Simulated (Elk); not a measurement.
Elk on CdAg (Pm-3m, 2 atoms in the cell)

The first run did not converge. Several remedies were tried. Method: DFT, LDA (PW92), all-electron FP-LAPW, Elk's shipped species files, default APW+lo basis.

The input file:

```
tasks
  0

xctype
  3

rgkmax
  7.0

stype
  0

swidth
  0.00367493

avec
    6.4293414945    0.0000000000    0.0000000000
    0.0000000000    6.4293414945    0.0000000000
    0.0000000000    0.0000000000    6.4293414945

sppath
  'species/'

atoms
  2   : nspecies
  'Ag.in'   : spfname
  1   : natoms; atposl, bfcmt below
  0.0000000000  0.0000000000  0.0000000000    0.0 0.0 0.0
  'Cd.in'   : spfname
  1   : natoms; atposl, bfcmt below
  0.5000000000  0.5000000000  0.5000000000    0.0 0.0 0.0

ngridk
  8 8 8
```

Output (repeated stretches shortened):

```
│ Self-consistent loop started │
│ Loop number : 1 │
 total energy                :     -10898.7908394
│ Loop number : 2 │
 total energy                :     -10899.1301984
RMS change in Kohn-Sham potential (target) :   0.1253256284     (  0.1000000000E-05)
Absolute change in total energy (target)   :   0.3393589425     (  0.1000000000E-03)
│ Loop number : 3 │
 total energy                :     -10902.2387460
RMS change in Kohn-Sham potential (target) :   0.7372389998E-01 (  0.1000000000E-05)
Absolute change in total energy (target)   :    3.193387360     (  0.1000000000E-03)
│ Loop number : 4 │
 total energy                :     -10903.2513796
RMS change in Kohn-Sham potential (target) :   0.5266797589E-01 (  0.1000000000E-05)
   [... lines left out ...]
│ Loop number : 197 │
 total energy                :     -10899.6185932
RMS change in Kohn-Sham potential (target) :   0.6903297327E-01 (  0.1000000000E-05)
Absolute change in total energy (target)   :    5.912805851     (  0.1000000000E-03)
│ Loop number : 198 │
 total energy                :     -10906.0231575
RMS change in Kohn-Sham potential (target) :   0.4699520172E-01 (  0.1000000000E-05)
Absolute change in total energy (target)   :    4.926362817     (  0.1000000000E-03)
│ Loop number : 199 │
 total energy                :     -10900.7666068
RMS change in Kohn-Sham potential (target) :   0.4846304547E-01 (  0.1000000000E-05)
Absolute change in total energy (target)   :    4.024960020     (  0.1000000000E-03)
│ Loop number : 200 │
Reached self-consistent loops maximum

Energies :
 Fermi                       :     0.194660009359
 total energy                :     -10906.6027723

Density of states at Fermi energy :    3.648948907
 (states/Hartree/unit cell)

Estimated indirect band gap :   0.1610283603E-01
 from k-point     13 to k-point     23
Estimated direct band gap   :   0.6517800795E-01
 at k-point     25

Charges :
 core                        :    58.00000000
 valence                     :    37.00000000
 interstitial                :    2.430543748
 muffin-tins (core leakage)
  species :    1 (Ag)
   atom    1                 :    45.94464311     (  0.1198525723E-08)
  species :    2 (Cd)
   atom    1                 :    46.62481314     (  0.2468419733E-03)
 total in muffin-tins        :    92.56945625
 total calculated charge     :    94.99904985
 total charge                :    95.00000000
 error                       :   0.9501456842E-03

│ Self-consistent loop stopped │
```

Q: Which changes of the input settings fix it?

A: This is not unique; one that fits is Convergence came with: rmtall: default → 1.8 bohr; rmtscf: default → 0.8. Each of the two changes worked on its own. The converged energies differ by 457.0 meV/atom, but the runs have different muffin-tin radii (1.8 and 2.08 bohr) and so different basis sets, so this difference is no sign of two electronic states.

```csv
change,ending,iterations,energy (eV/atom),net moment (μB/atom)
broydpm: default → 0.1 0.15,not converged,200,–,–
rmtall: default → 1.8 bohr,converged,17,-148347.8053,–
broydpm: default → 0.02 0.15,not converged,200,–,–
rmtscf: default → 0.8,converged,15,-148348.2624,–
stype: 0 → 3; swidth: 0.00367493 Ha → 0.00734986 Ha,not converged,200,–,–
```

The starting cell comes from a database of published, mostly measured structures (it also holds non-ambient and calculated ones), without a prior relaxation at this level. Its lattice was rescaled by a random factor within 2.5 % of one.
